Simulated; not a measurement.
Starting structure for Ru on the 1x1 (111) surface of fcc Ni, ferromagnetic, one in a 2x2 cell, started at the site 'hollow Ni-Ni-Ni over Ni at depth 2.0 Å'.

```xyz
17
Lattice="4.9771 0.0000 0.0000 -2.4886 4.3103 0.0000 0.0000 0.0000 25.5000" Properties=species:S:1:pos:R:3 pbc="T T T"
Ni     0.0000     1.4368     9.7295
Ni    -1.2443     3.5919     9.7295
Ni     2.4886     1.4368     9.7295
Ni     1.2443     3.5919     9.7295
Ni     1.2443     0.7184    11.7361
Ni     0.0000     2.8736    11.7361
Ni     3.7329     0.7184    11.7361
Ni     2.4886     2.8736    11.7361
Ni     0.0000     0.0000    13.7639
Ni    -1.2443     2.1552    13.7639
Ni     2.4886     0.0000    13.7639
Ni     1.2443     2.1552    13.7639
Ni     0.0000     1.4368    15.7705
Ni    -1.2443     3.5919    15.7705
Ni     2.4886     1.4368    15.7705
Ni     1.2443     3.5919    15.7705
Ru     1.2443     2.1552    18.1505
```

Calculation: PBE (plane waves to 420 eV, PAW).

Slab: 17 atoms, 6.0 Å thick at the start under the adsorbate (thin: gaps and levels are the slab's own); k 7x7x1, smearing 0.1 eV, dipole-corrected; 8 atoms held, the rest relaxed; start symmetry kept, larger cells not searched; spin-polarised, no spin-orbit, no U, no dispersion correction. Held atoms (counted from 1): 1, 2, 3, 4, 5, 6, 7, 8.

Question: Which atoms move most when this structure relaxes, how far, and what energy is gained?

Answer: the energy falls by 1.20 eV. The run ends with a moment of 13.3 μB a cell. At the end it is bonded to 3 Ni. In PBE it is, or lies within 0.03 eV of, the lowest of the starts that converged. Moves over a fifth of the largest (Å, atoms counted from 1):

```json
[
 {"atom": "Ru17", "Δx": "0.00", "Δy": "0.00", "Δz": "-0.56"},
 {"atom": "Ni14", "Δx": "0.00", "Δy": "0.00", "Δz": "0.13"}
]
```

Path of the relaxation:

```json
[
 {"step": "1", "E − E_final (eV)": "1.201", "largest force component (eV/Å)": "2.949"},
 {"step": "2", "E − E_final (eV)": "0.561", "largest force component (eV/Å)": "2.581"},
 {"step": "3", "E − E_final (eV)": "0.228", "largest force component (eV/Å)": "1.986"},
 {"step": "4", "E − E_final (eV)": "0.059", "largest force component (eV/Å)": "1.173"},
 {"step": "5", "E − E_final (eV)": "0.008", "largest force component (eV/Å)": "0.414"},
 {"step": "6", "E − E_final (eV)": "0.000", "largest force component (eV/Å)": "0.015"},
 {"step": "7", "E − E_final (eV)": "0.000", "largest force component (eV/Å)": "0.015"}
]
```
